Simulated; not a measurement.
## Pressure series in WSe2

Take WSe2 in the 2H-MoS2 type structure (space group P6_3/mmc, No. 194; a = 3.2999 Å, c = 13.1513 Å; layered, stacked along the Cartesian z axis) as the base.

Cell and atoms are relaxed at each pressure.

Method: DFT with r2SCAN+rVV10, PAW potentials and a 500 eV plane-wave cutoff, without spin-orbit coupling.

```json
[
 {"case": "base", "shortest interatomic distance": "2.531 Å", "band gap": "1.12 eV", "c/a ratio": "3.985"},
 {"case": "pressure −1 GPa", "shortest interatomic distance": "2.534 Å", "band gap": "1.24 eV", "c/a ratio": "4.075"},
 {"case": "pressure 3 GPa", "shortest interatomic distance": "2.520 Å", "band gap": "0.93 eV", "c/a ratio": "3.872"},
 {"case": "pressure 7 GPa", "shortest interatomic distance": "2.507 Å", "band gap": "0.77 eV", "c/a ratio": "3.810"},
 {"case": "pressure 15 GPa", "shortest interatomic distance": "2.486 Å", "band gap": "0.54 eV", "c/a ratio": "3.762"},
 {"case": "pressure 30 GPa", "shortest interatomic distance": "2.455 Å", "band gap": "0.20 eV", "c/a ratio": "3.744"},
 {"case": "pressure 50 GPa", "shortest interatomic distance": "2.423 Å", "band gap": "zero", "c/a ratio": "3.751"},
 {"case": "pressure 75 GPa", "shortest interatomic distance": "2.392 Å", "band gap": "zero", "c/a ratio": "3.773"},
 {"case": "pressure 100 GPa", "shortest interatomic distance": "2.366 Å", "band gap": "zero", "c/a ratio": "3.802"}
]
```

A case with no gap was solved on a k-mesh chosen for an insulator, which is coarse for it. Spin-orbit coupling, missing from the scalar runs, can matter with W. Load acts through the strain it causes; cell and atoms are relaxed under it. Stability against distortions was not tested. Competing high-pressure phases were not computed. All final runs are without spin polarisation. The zero or small gap of WSe2 under pressure 30 GPa, WSe2 under pressure 50 GPa and WSe2 under pressure 75 GPa can change with the level of theory.
